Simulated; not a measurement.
Defect migration in orthorhombic CsSnBr3: interstitial H, charge state +1. The step: several atoms move together, H the farthest; the atom moves 3.41 Å along (-0.12, 0.18, 0.31) of the unit cell; the moving atom starts with neighbours Br at 1.47 Å and ends with Br at 1.48 Å. DFT values are from the program (plane-wave PAW, 420 eV unless said) in a cell of 80 host sites, spin-restricted, static, with no finite-size correction. The charge state is imposed; whether it is stable for some Fermi level was not computed. Sites that were not tried may lie lower. The start lies 0.14 eV above the end of the step (PBE). For the PBE band: the saddle point's order was not checked.

```csv
Level,Forward barrier (eV),Cost of the band or of the saddle's single point
"PBE, one k-point at (0.250, 0.250, 0.250), band relaxed",0.36,around 9 core-hours (rough)
"PBE, a 2×2×2 k-point mesh shifted by half a step, same geometries",0.36,about 27 core-minutes (a rough figure)
"r2SCAN at 500 eV, one k-point at (0.250, 0.250, 0.250), same geometries",[?],very roughly 12 core-minutes
```

### Question
Complete the blanks.

### Answer

- r2SCAN at 500 eV, one k-point at (0.250, 0.250, 0.250), same geometries, Forward barrier (eV): 0.08

The program is an electronic-structure code.
